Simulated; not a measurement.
The parent structure is Ir in the fcc (Cu type) structure (space group Fm-3m, No. 225; relaxed with 0.1 eV smearing).

```yaml
crystal:
  lattice:
    - [0.00000, 1.93579, 1.93579]
    - [1.93579, 0.00000, 1.93579]
    - [1.93579, 1.93579, 0.00000]
  atoms:
    - { symbol: Ir, position: [0.00000, 0.00000, 0.00000] }
```

Cartesian axes are those of the cell as printed.

The values are results of PBE/PAW, scalar-relativistic without spin-orbit coupling, not measurements.

Now apply this change: uniaxial stress, 3 GPa tension along x, with the cell and atoms free to relax against it.

Question: Estimate the effect on the mean lateral Poisson ratio and energy relative to the base.

Answer: The mean lateral Poisson ratio is 0.28; the energy rises by 0.9 meV/atom.

Load acts through the strain it causes; cell and atoms are relaxed under it. Stability under load was not tested beyond the relaxation. All final runs are without spin polarisation.
